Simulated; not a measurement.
## A computed series for ZnS: response to strain

Start from ZnS in the zinc blende structure (space group F-43m, No. 216; a = 5.4434 Å). Axes: x, y, z lie along the cube axes.

Strains are applied to the cell and any free atomic positions relax.

Calculations: DFT with PBE, PAW potentials and a 420 eV plane-wave cutoff, no spin-orbit coupling.

```
uniaxial strain ε_zz (%)  band gap (eV)
------------------------  -------------
0                                  2.02
0.5                                1.99
1                                     ?
1.5                                1.93
2                                  1.91
2.5                                1.88
3                                  1.85
```

Task: Fit E_g = E₀ + Dε (ε in %) to the rows shown and predict the withheld row.

Result: Least squares on the printed values gives E₀ = 2.02 eV, D = -55.9 meV per % of strain (largest residual 0.00 eV); this predicts 1.96 eV, and the run gives 1.96 eV, in agreement.

Whether these cells are dynamically stable was not tested.
